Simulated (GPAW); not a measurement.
GPAW run on Mg (P-1, 2 atoms in the cell): self-consistent single point.

Computed with PBE, GPAW PAW datasets PBE (gpaw-data 1.0.1) (plane waves; GPAW).

The change in words: atoms moved at random. Reference geometry:
```
Mg
1.0
    3.21167     0.00000     0.00000
   -1.60583     2.78139     0.00000
    0.00000     0.00000     5.20547
Mg
2
Direct
  0.33333   0.66667   0.25000
  0.66667   0.33333   0.75000
```

Reference input (self-consistent single point, DFT PBE, plane waves, GPAW PAW datasets PBE (gpaw-data 1.0.1)): mode = pw; ecut = 850 eV; xc = PBE; kpts = 12 12 7; mesh shift (steps) = 0 0 0; occupations.name = methfessel-paxton; occupations.width = 0.1 eV; occupations.order = 0; nbands = -10; convergence.density = 1e-05 e/electron; symmetry.symmorphic = false; symmetry.tolerance = 0.0005. This run's input differs from it in these lines:

```diff
@@ -8,4 +8,4 @@
                     [0.000000, 0.000000, 5.205465]],
-              scaled_positions=[[0.333333, 0.666667, 0.250000],
-                                [0.666667, 0.333333, 0.750000]],
+              scaled_positions=[[0.330235, 0.659834, 0.251241],
+                                [0.669765, 0.340166, 0.748759]],
               pbc=True)
```

The program printed (abridged):

```
     iter     time        total  log10-change:
                         energy   eigst   dens
iter:   1 --:--:--    -3.200606
iter:   2 --:--:--    -3.229026   -0.41  -1.55
iter:   3 --:--:--    -3.238058   -2.01  -1.57
iter:   4 --:--:--    -3.244606   -2.59  -2.00
iter:   5 --:--:--    -3.243669c  -4.05  -2.91
iter:   6 --:--:--    -3.242215c  -4.36  -3.00
iter:   7 --:--:--    -3.242131c  -5.52  -3.32
iter:   8 --:--:--    -3.242258c  -4.87  -3.47
iter:   9 --:--:--    -3.242244c  -6.86  -3.54
iter:  10 --:--:--    -3.242120c  -5.44  -3.56
iter:  11 --:--:--    -3.242120c  -6.93  -4.66
iter:  12 --:--:--    -3.242120c  -8.78c -4.98
iter:  13 --:--:--    -3.242120c  -8.88c -5.00c
Converged after 13 iterations.

Dipole moment: (0.000000, -0.000000, -0.000000) |e|*Ang

Energy contributions relative to reference atoms: (reference = -10899.289777)

Kinetic:         -3.823233
Potential:       +6.027755
External:        +0.000000
XC:              -5.397911
Entropy (-ST):   -0.004678
Local:           -0.046392
SIC:             +0.000000
--------------------------
Free energy:     -3.244459
Extrapolated:    -3.242120

Showing only first 2 kpts
 Kpt  Band  Eigenvalues  Occupancy
  0     8     -3.39230    2.00000
  0     9      1.82962    2.00000
  0    10      2.25782    2.00000
  0    11     14.33228    0.00000

  1     8     -3.27855    2.00000
  1     9      0.61364    2.00000
  1    10      3.67122    0.00045
  1    11     14.10552    0.00000

Fermi level: 3.42327

No gap
No difference between direct/indirect transitions
Energy (eV): -3.24212

Forces in eV/Ang:
  0 Mg   -0.00151    0.02494   -0.03314
  1 Mg    0.00151   -0.02494    0.03314

Stress tensor:
     0.001255     0.000033    -0.000002
     0.000033     0.002549     0.000037
    -0.000002     0.000037     0.006897
Stress (GPa, Voigt): [ 2.0110e-01  4.0850e-01  1.1051e+00  5.9000e-03 -4.0000e-04  5.4000e-03]
```

The run converged in 13 iterations. GPAW prints stress with tension positive. Against the reference run the free energy stays essentially unchanged (within 1 meV/atom), the pressure hardly changes (-0.58 to -0.57 GPa) and the largest force goes from 0.000 to 0.041 eV/Å.

The starting cell comes from a database of computed structures (which also holds hypothetical and non-ambient phases and stackings), without a prior relaxation at this level. Its lattice was rescaled by a random factor within 2.5 % of one. For this run, on top of that: atoms moved at random.

Cost on one core of a shared machine: roughly 3 min.
